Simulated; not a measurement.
**PtGe: tensor shear ε_yz = +1.39 %**

Take PtGe (space group Pnma, No. 62; a = 5.819 Å, b = 3.757 Å, c = 6.175 Å) as the base. Axes: x, y, z lie along a, b, c of the conventional cell.

One thing is altered: tensor shear ε_yz = +1.39 % (engineering shear γ = 0.0278), atoms relaxed at fixed cell.

Method: PBE (PAW, no spin-orbit coupling). k-mesh 8×12×8 (Γ-centred); smearing 0.05 eV (Fermi–Dirac).

The volume per atom stays 16.87 Å³ and the space group becomes P2_1/c (No. 14) (base: Pnma (No. 62)). The shortest interatomic distance stays 2.508 Å and the energy increases by 2.7 meV/atom. The pressure (mean of the normal stresses, compression positive) hardly moves (0.0 GPa against 0.1 GPa) and the band gap stays zero. The largest internal atomic displacement is 0.023 Å and the stress (xx, yy, zz, yz, xz, xy; compression positive) is (0.0, 0.1, 0.1, -1.9, 0.0, 0.0) GPa (rough).

Cost of the whole job for the changed cell (relaxation, final SCF and bands): roughly 9 core-minutes.

Without a gap, meshes like the base's 8×12×8 leave anisotropic stresses uncertain by several tenths of a GPa, and small strain energies with them. The cells carry an imposed strain or load. No phonon test of stability was made. The final runs are not spin-polarised.
